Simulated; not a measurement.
Base system: HfB₂ (space group P6/mmm, No. 191; a = 3.1457 Å, c = 3.4863 Å; relaxed with 0.1 eV smearing). Axes: x lies along a and z along c of the hexagonal cell.

Calculations: PBE (PAW, no spin-orbit coupling).

Now apply this change: uniaxial strain ε_xx = −1.50 %, all other strain components held at zero; the atoms relax in the strained cell.

Problem. Predict the stress tensor and what it implies for the stiffness.

Solution. Stress of the strained cell less that of the base (GPa, compression positive):
```
    9.4     0.0     0.0
    0.0     1.0     0.0
    0.0     0.0     1.9
```

Then −Δσ_ii/ε with ε = -0.0150 gives secant stiffness values (nonlinear terms included at this strain): C11 ≈ 626 GPa, C12 ≈ 67 GPa and C13 ≈ 127 GPa.

As a check, the harmonic strain energy −½ V₀ Δσ:ε is 4.4 meV/atom; the computed energy rise is 4.3 meV/atom.

Whether these cells are dynamically stable was not tested. The final runs are not spin-polarised.
